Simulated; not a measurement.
Take LiF in the rock salt structure (space group Fm-3m, No. 225; a = 4.008 Å) as the base. Axes: x, y, z lie along the cube axes.

Computed with PBEsol (plane waves to 420 eV, PAW, spin-orbit coupling left out).

Base values:

```
Quantity            Result
-------------  -----------
Band gap           9.05 eV
Gap character  direct at Γ
```

Perturbation: a pure shear with ε_xy = ε_yx = 0.0171; the atoms relax in the strained cell.

Q: How does this affect the band gap, energy relative to the base, gap character, stress and valence-band top at Γ?

A: The band gap drops by 0.10 eV, from 9.05 eV to 8.95 eV; the energy grows by 1.8 meV/atom; the gap character is still direct at Γ; the stress (xx, yy, zz, yz, xz, xy; compression positive) comes out as (0.06, 0.06, -0.06, 0.00, 0.00, -2.12) GPa; the valence-band top at Γ (three highest levels, from the VBM) amounts to 0.00, -0.10, -0.19 eV.

Stability against distortions was not tested. Labels are those of the standard path for the cell's own space group.

The program is an electronic-structure code.
